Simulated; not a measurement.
**Si (P6₃/mmc, No. 194, 4 atoms in the cell; start mp-165; another form than the element's usual one): band gap by level of theory**

No measured value is used here.

```
level (code)                   value (eV)
------------------------  ---------------
LDA              0.31 (indirect)
PBEsol           0.30 (indirect)
r²SCAN           0.59 (indirect)
r²SCAN0          1.67 (indirect)
G0W0@PBEsol+SOC             0.93
```

Computed values are for a static lattice.  G0W0@PBEsol+SOC: the correction to the complete basis was taken at k points off the band edges. G0W0@PBEsol+SOC: spin–orbit coupling enters as the shift of the gap found with a semilocal functional. Values are at the PBEsol cell. Cutoffs and k meshes differ between the levels. The program's density-functional and Hartree–Fock values are scalar-relativistic unless marked +SOC, with PAW data made under PBE.

A start named mp-… is a Materials Project structure, which need not be a measured phase.

The program is a quantum-chemistry and plane-wave code.
